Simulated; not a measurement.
Take ZnS in the zinc blende structure (space group F-43m, No. 216) as the base.

```
ZnS
1.0
    0.00000     2.72172     2.72172
    2.72172     0.00000     2.72172
    2.72172     2.72172     0.00000
Zn S
1 1
Direct
  0.00000   0.00000   0.00000
  0.25000   0.25000   0.25000
```

Cartesian axes are those of the cell as printed.

The values are results of PBE, spin-orbit coupling left out, not measurements.

Before the change:

| Quantity | Result |
|---|---|
| Pressure | 0.01 GPa |
| Valley order | Γ 2.02 eV; L along ⟨111⟩ 3.26 eV; X along ⟨100⟩ 3.45 eV |
| Valence-band top at Γ | 0.00, 0.00, 0.00 eV |

It is then changed as follows: biaxial strain +1.00 %, plane normal [001], relaxed out of plane (Cartesian); in-plane vectors clamped, the third vector and the atoms free.

Question: How does this affect the pressure, valley order and valence-band top at Γ?

Answer: The pressure (mean of the normal stresses, compression positive) drops by 0.58 GPa, from 0.01 GPa to -0.57 GPa; the valley order (the lowest conduction-band minima on the path, energy above the VBM, named in the base's zone) changes from Γ 2.02 eV; L along ⟨111⟩ 3.26 eV; X along ⟨100⟩ 3.45 eV to Γ 1.93 eV; L along [1-1-1] 3.19 eV; X along [001] 3.36 eV; the valence-band top at Γ (three highest levels, from the VBM) changes from 0.00, 0.00, 0.00 eV to 0.00, -0.07, -0.07 eV.

The levels and masses belong to the bands next to the band gap. Whether these cells are dynamically stable was not tested.
